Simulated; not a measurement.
The reference is SnF₄ (space group I4/mmm, No. 139; a = 4.105 Å, c = 8.177 Å; layered, stacked along the c axis). Axes: x, y, z lie along a, b, c of the conventional cell.

Now apply this change: the cell is stretched by 0.55 % along y with no lateral relaxation; the atoms relax in the strained cell.

Levels (PAW): PBEsol (420 eV, no SOC); r2SCAN (500 eV, no SOC); HSE06 (420 eV, without spin-orbit coupling).

One geometry, relaxed with PBEsol, under each level:

```json
[
 {"level": "PBEsol", "band gap": "3.29 eV", "lowest conduction level above the VBM at special points": "Γ 3.29 eV; X 4.34 eV; U₀ 5.51 eV; Y₀ 5.51 eV", "pressure": "-0.48 GPa"},
 {"level": "r2SCAN", "band gap": "4.12 eV", "lowest conduction level above the VBM at special points": "Γ 4.12 eV; X 5.22 eV; U₀ 6.44 eV; Y₀ 6.44 eV", "pressure": "-2.45 GPa"},
 {"level": "HSE06", "band gap": "[?]", "lowest conduction level above the VBM at special points": "[?]", "pressure": "–"}
]
```

Problem. Give the withheld HSE06 results.

Solution. 
- HSE06, band gap: 5.56 eV
- HSE06, lowest conduction level above the VBM at special points: Γ 5.56 eV; X 6.70 eV; U₀ 8.00 eV

Single points use the geometry relaxed with PBEsol. Their cutoffs differ, which shifts pressures a little. HSE06 was sampled on its mesh, a few special points and the semilocal edge points, so its gap is an upper bound. Stability against distortions was not tested. No dispersion term is included in the PBEsol runs. Labels are those of the standard path for the cell's own space group.
